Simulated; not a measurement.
We look at the energy of antiparallel over parallel spins in bcc Fe at one fixed lattice, cell A over cell B. The value is E(A) − E(B), in meV per atom.

A: Fe (bcc, Im-3m), 2 atoms in the cell, strained: lattice held at the given values; spin state with PBE: moments up on 1 and down on 1 atoms, net moment 0.0 μB a cell, k-point mesh 16×16×16 on the run's own vectors.
```
Fe
1.0
    2.85209     0.00000     0.00000
    0.00000     2.85209     0.00000
    0.00000     0.00000     2.85209
Fe
2
Direct
  0.00000   0.00000   0.00000
  0.50000   0.50000   0.50000
```
Directions of the spins with PBE, in the order of the atoms (0 for none): + -.

B: Fe (bcc, Im-3m), 2 atoms in the cell, strained: lattice held at the given values; spin state with PBE: parallel moments, net moment 4.4 μB a cell, k-point mesh 16×16×16 on the run's own vectors.
```xyz
2
Lattice="2.8521 0.0000 0.0000 0.0000 2.8521 0.0000 0.0000 0.0000 2.8521" Properties=species:S:1:pos:R:3 pbc="T T T"
Fe     0.0000     0.0000     0.0000
Fe     1.4260     1.4260     1.4260
```

Computed with an electronic-structure code (plane waves, PAW), the program's default PAW set, cutoff 420 eV, 500 eV for r2SCAN. The structures are at rest with PBE, within the held lattices; other levels are single points on them. Neutral cells; Fermi-Dirac smearing of at most 0.10 eV in the solids, energies taken to zero width. The lattices are those relaxed with PBE or held as stated, so at other levels the solids can be strained, which adds to the spread. A dispersion term (D3(BJ), or D4 for r2SCAN) was computed beside these levels and is taken off wherever the name lacks it. Static lattices, no vibrational contributions. Spin states are those reached from the starting moments, not proven ground states. The state moves with the level: B has a net moment of 5.3 μB with r2SCAN and 4.4 μB with PBE. No phonons were computed, so the higher form may be unstable once its symmetry is let go. Both cells have the same lattice and sites and differ only in their spin order, so the whole difference is magnetic.

Question: What is the computed value (r2SCAN)?

Answer: 720 meV/atom for A less B, so Fe (bcc, Im-3m) (B) lies lower.

Question: What do the other levels give, and how wide is the spread?

Answer: 
| Method | value (meV/atom) | less r2SCAN |
|---|---|---|
| PBE | 458 | -262 |

The levels span 262 meV/atom, from PBE (458) to r2SCAN (720).

The program is a code for electronic structure.
